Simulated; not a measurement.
A periodic model of amorphous Al₁₂N₁₂Te₃₆: The frame is taken from the quench, at a set temperature of 300 K (mean kinetic temperature of the stretch 324 K), run with the CHGNet potential and a short-range wall. N atoms were pushed apart under 1.9 Å during the dynamics, to hinder bonds among them. The volume is set by the preparation, not predicted. It is a model cell: composition and starting density were chosen by hand, and all elements were melted together. Al³⁺ and N³⁻ balance each other, which leaves Te formally neutral on average. Levels lie close to the Fermi energy in this frame, and no moments were tried. The stretch lasted under a few ps.

```
CELL_PARAMETERS angstrom
     11.75945     0.00000     0.00000
      0.00000    11.75945     0.00000
      0.00000     0.00000    11.75945
ATOMIC_POSITIONS crystal
  Al 0.34281 0.85150 0.99667
  Al 0.27293 0.11306 0.87926
  Al 0.96110 0.18974 0.58401
  Al 0.71528 0.23393 0.46535
  Al 0.60499 0.18835 0.19587
  Al 0.70105 0.43875 0.14455
  Al 0.99691 0.02567 0.81825
  Al 0.13332 0.24143 0.01161
  Al 0.52077 0.05834 0.96131
  Al 0.31587 0.10477 0.13267
  Al 0.83550 0.09635 0.33265
  Al 0.45527 0.24361 0.74076
  N  0.47714 0.12889 0.10780
  N  0.70430 0.19113 0.31206
  N  0.11653 0.09363 0.91908
  N  0.60582 0.30886 0.10060
  N  0.86732 0.16881 0.46617
  N  0.39116 0.97569 0.89963
  N  0.03829 0.09399 0.68322
  N  0.28578 0.19978 0.00794
  N  0.49801 0.19063 0.88631
  N  0.11555 0.23831 0.55329
  N  0.24799 0.96873 0.06863
  N  0.29486 0.18475 0.74143
  Te 0.69831 0.51443 0.36461
  Te 0.78706 0.13275 0.87309
  Te 0.30058 0.61855 0.41234
  Te 0.93651 0.44094 0.16288
  Te 0.31053 0.81068 0.55285
  Te 0.58495 0.60311 0.00401
  Te 0.32495 0.38981 0.23742
  Te 0.08170 0.95923 0.36351
  Te 0.08366 0.97536 0.05128
  Te 0.79832 0.51501 0.95406
  Te 0.22646 0.64020 0.04905
  Te 0.08779 0.41555 0.87970
  Te 0.96837 0.52231 0.69377
  Te 0.97833 0.71821 0.97295
  Te 0.93597 0.73239 0.52785
  Te 0.78583 0.32269 0.66438
  Te 0.47510 0.92151 0.39819
  Te 0.40498 0.56010 0.85594
  Te 0.96939 0.19317 0.15786
  Te 0.78744 0.71069 0.25342
  Te 0.55207 0.12004 0.57715
  Te 0.08943 0.80754 0.79242
  Te 0.99795 0.50147 0.44753
  Te 0.45241 0.85830 0.78172
  Te 0.62958 0.75486 0.65821
  Te 0.51645 0.45519 0.68304
  Te 0.48065 0.81034 0.18190
  Te 0.78673 0.88551 0.41417
  Te 0.18300 0.35273 0.43655
  Te 0.79346 0.92013 0.74842
  Te 0.19701 0.10505 0.61238
  Te 0.49456 0.34119 0.40348
  Te 0.45396 0.28479 0.01872
  Te 0.70061 0.94247 0.00817
  Te 0.29188 0.08490 0.34086
  Te 0.15934 0.72919 0.26651
```

Method: PBE-D3(BJ), scalar-relativistic without spin-orbit coupling, PAW (unnamed code default set, large-core Te) (plane waves to 420 eV). Sampling: one k-point at (1/4, 1/4, 1/4); Fermi-Dirac width 0.05 eV; no spin polarisation. One k-point is coarse where levels lie close to the Fermi energy, as here: forces can move by some tenths of an eV/Å on a denser mesh.

### Question
What static pressure (without the ions' kinetic part) does the frame have on this sampling and cutoff?

### Answer
-0.17 GPa

### Question
Which atoms bear the largest forces, and how large is the r.m.s. force component?

### Answer
N16 (2.86 eV/Å along [0.77, 0.59, 0.26]), Al10 (2.54 eV/Å along [0.33, -0.39, -0.86]), Te55 (2.42 eV/Å along [0.03, 0.39, 0.92]), N15 (2.40 eV/Å along [-0.95, -0.28, -0.12]), Al7 (2.20 eV/Å along [0.81, 0.55, -0.21]), Al6 (2.19 eV/Å along [-0.63, -0.78, -0.01]), N21 (1.99 eV/Å along [0.22, 0.48, -0.85]), Al1 (1.98 eV/Å along [-0.49, 0.68, 0.55]). The r.m.s. component is 0.76 eV/Å.
